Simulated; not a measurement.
Start of a relaxation of (ZnSe)12/(ZnTe)2 zinc blende (001) superlattice on ZnTe:

```xyz
28
Lattice="4.3699 0.0000 0.0000 0.0000 4.3699 0.0000 0.0000 0.0000 38.7720" Properties=species:S:1:pos:R:3 pbc="T T T"
Zn     0.0000     0.0000     0.0000
Se     2.1850     0.0000     1.3580
Zn     2.1850     2.1850     2.7160
Se     0.0000     2.1850     4.0740
Zn     0.0000     0.0000     5.4320
Se     2.1850     0.0000     6.7900
Zn     2.1850     2.1850     8.1480
Se     0.0000     2.1850     9.5060
Zn     0.0000     0.0000    10.8640
Se     2.1850     0.0000    12.2220
Zn     2.1850     2.1850    13.5800
Se     0.0000     2.1850    14.9380
Zn     0.0000     0.0000    16.2960
Se     2.1850     0.0000    17.6540
Zn     2.1850     2.1850    19.0120
Se     0.0000     2.1850    20.3700
Zn     0.0000     0.0000    21.7280
Se     2.1850     0.0000    23.0860
Zn     2.1850     2.1850    24.4440
Se     0.0000     2.1850    25.8020
Zn     0.0000     0.0000    27.1600
Se     2.1850     0.0000    28.5180
Zn     2.1850     2.1850    29.8760
Se     0.0000     2.1850    31.2340
Zn     0.0000     0.0000    32.5920
Te     2.1850     0.0000    34.1370
Zn     2.1850     2.1850    35.6820
Te     0.0000     2.1850    37.2270
```

All values below come from PBE (plane waves to 420 eV, PAW). Spin–orbit coupling is left out. Its k-point mesh 6×6×1, Fermi–Dirac width 0.01 eV.

Held fixed: cell quantities a, b, angles; free forces relaxed under 0.02 eV/Å.

Problem. What does it relax into, and how much energy is released?

Solution. The energy falls by 0.172 eV, and the end has space group P-4m2, which the start had and the run cannot lower.

```xyz
28
Lattice="4.3699 0.0000 0.0000 0.0000 4.3699 0.0000 0.0000 0.0000 37.3544" Properties=species:S:1:pos:R:3 pbc="T T T"
Zn     0.0000     0.0000     0.0959
Se     2.1850     0.0000     1.4123
Zn     2.1850     2.1850     2.7163
Se     0.0000     2.1850     4.0127
Zn     0.0000     0.0000     5.3119
Se     2.1850     0.0000     6.6101
Zn     2.1850     2.1850     7.9090
Se     0.0000     2.1850     9.2073
Zn     0.0000     0.0000    10.5060
Se     2.1850     0.0000    11.8044
Zn     2.1850     2.1850    13.1031
Se     0.0000     2.1850    14.4016
Zn     0.0000     0.0000    15.7002
Se     2.1850     0.0000    16.9988
Zn     2.1850     2.1850    18.2973
Se     0.0000     2.1850    19.5960
Zn     0.0000     0.0000    20.8943
Se     2.1850     0.0000    22.1931
Zn     2.1850     2.1850    23.4913
Se     0.0000     2.1850    24.7903
Zn     0.0000     0.0000    26.0885
Se     2.1850     0.0000    27.3877
Zn     2.1850     2.1850    28.6841
Se     0.0000     2.1850    29.9881
Zn     0.0000     0.0000    31.3045
Te     2.1850     0.0000    32.8390
Zn     2.1850     2.1850    34.3774
Te     0.0000     2.1850    35.9158
```
